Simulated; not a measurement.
Consider these faces of beta Mo2N, relaxed from ideal cuts in 1x1 cells: (001), (100), (101), (110).

Calculation: PBE (plane waves to 420 eV, PAW).

### Question
Rank these by surface energy (lowest first), as PBE gives it.

### Answer
(001) (1.62 J/m²), (100) (1.88 J/m²), (110) (2.54 J/m²), (101) (2.64 J/m²)
